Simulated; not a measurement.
# Response to strain in CoTe2

The reference is CoTe2 (space group Pnnm, No. 58; a = 5.2586 Å, b = 6.1918 Å, c = 3.8619 Å; non-magnetic). Axes: x, y, z lie along a, b, c of the conventional cell.

Strains are applied to the cell and any free atomic positions relax.

The values are results of PBEsol/PAW, no spin-orbit coupling, not measurements.

Candidates:
(a) strain tensor (xx, yy, zz, yz, xz, xy) = (−0.79, +0.29, −2.10, −0.81, −0.64, −0.53) %
(b) strain tensor (xx, yy, zz, yz, xz, xy) = (+1.09, −0.53, −2.19, −0.85, +0.38, +0.01) %
(c) strain tensor (xx, yy, zz, yz, xz, xy) = (−0.44, −2.59, +1.67, −0.54, −0.75, −1.41) %

Notes on the quantities. energy relative to the base: free energy F.

Order them by energy relative to the base, highest first.

(c) strain tensor (xx, yy, zz, yz, xz, xy) = (−0.44, −2.59, +1.67, −0.54, −0.75, −1.41) % (+15 meV/atom), (a) strain tensor (xx, yy, zz, yz, xz, xy) = (−0.79, +0.29, −2.10, −0.81, −0.64, −0.53) % (+8.8 meV/atom), (b) strain tensor (xx, yy, zz, yz, xz, xy) = (+1.09, −0.53, −2.19, −0.85, +0.38, +0.01) % (+6.4 meV/atom)

Without a gap, meshes like the base's 9×8×12 leave anisotropic stresses uncertain by several tenths of a GPa, and small strain energies with them. No phonon test of stability was made. Starting moments died away, wholly or in part, for the base; another magnetic solution may exist. The final runs are not spin-polarised.
